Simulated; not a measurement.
## GaN (rock salt type) under epitaxial strain on (110)

In-plane vectors held, the normal and the atoms relaxed at PBE; strains carry about 0.1 % of mesh error. Some substrate cells are off cubic on their mesh, so that the two in-plane strains differ. Materials are held in the type named, stable or not.

Values marked by level come from PBE (plane waves to 420 eV, PAW); r2SCAN (plane waves to 500 eV, PAW); PBE with spin-orbit coupling (plane waves to 420 eV, PAW); HSE06 (plane waves to 420 eV, PAW). Geometries and values that name no level are of the first. Values not marked SOC have no spin–orbit coupling; PBE gaps are too small against experiment. HSE06 ran on meshes of its own (7×5×7, 6×5×7); its edges and gaps are taken over the mesh and over extra points off it, mostly where PBE has its edges.

```json
[
 {"in-plane lattice of": "VN", "strain a1 (%)": "-3.60", "strain a2 (%)": "-3.46", "strain along the normal (%)": "+1.80", "PBE gap (eV)": "0.25", "HSE06 gap (eV)": "1.52", "HSE06+SOC gap (eV)": "–"},
 {"in-plane lattice of": "MgO", "strain a1 (%)": "-0.34", "strain a2 (%)": "-0.34", "strain along the normal (%)": "___", "PBE gap (eV)": "___", "HSE06 gap (eV)": "1.63", "HSE06+SOC gap (eV)": "–"},
 {"in-plane lattice of": "TaN", "strain a1 (%)": "+3.54", "strain a2 (%)": "+3.39", "strain along the normal (%)": "-1.19", "PBE gap (eV)": "0.00", "HSE06 gap (eV)": "0.95", "HSE06+SOC gap (eV)": "–"},
 {"in-plane lattice of": "NbN", "strain a1 (%)": "+3.65", "strain a2 (%)": "+3.48", "strain along the normal (%)": "-1.22", "PBE gap (eV)": "0.00", "HSE06 gap (eV)": "0.94", "HSE06+SOC gap (eV)": "–"}
]
```

Question: Fill in the missing entries.

Answer: 
- MgO, strain along the normal (%): +0.15
- MgO, PBE gap (eV): 0.40
